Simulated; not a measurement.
InAgTe2: uniaxial strain ε_zz = −1.50 %

The reference is InAgTe₂ in the chalcopyrite structure (space group I-42d, No. 122; a = 6.4319 Å, c = 12.7658 Å). Axes: x, y, z lie along a, b, c of the conventional cell.

Perturbation: uniaxial strain ε_zz = −1.50 %, all other strain components held at zero, atoms relaxed at fixed cell.

Method: plane-wave PAW DFT at the PBEsol level (unnamed code 420 eV), scalar-relativistic without spin-orbit coupling. Γ-centred 7×7×7 mesh, Fermi–Dirac width 0.05 eV.

| quantity | base | changed | shift |
|---|---|---|---|
| volume per atom | 33.01 Å³ | 32.51 Å³ | -0.50 Å³ |
| space group | I-42d (No. 122) | I-42d (No. 122) | – |
| shortest interatomic distance | 5.189 bohr | 5.163 bohr | -0.026 bohr |
| energy relative to the base (free energy F) | 0 meV/atom | +1.3 meV/atom | +1.3 meV/atom |
| pressure (mean of the normal stresses, compression positive) | 0.00 GPa | 0.69 GPa | +0.69 GPa |
| band gap | 0.08 eV | 0.09 eV | +0.017 eV |
| gap character | direct at Γ | direct at Γ | – |
| width of the top valence band | 1.05 eV | 1.13 eV | +0.08 eV |
| valence-band top at Γ (three highest levels, from the VBM) | 0.00, -0.07, -0.07 eV | 0.00, -0.12, -0.12 eV | – |
| stress (xx, yy, zz, yz, xz, xy; compression positive) | – | (0.60, 0.60, 0.86, 0.00, 0.00, 0.00) GPa | – |

Spin-orbit coupling, missing from the scalar runs, can matter with Te. Stability against distortions was not tested. The zero or small gap of InAgTe2 can change with the level of theory.
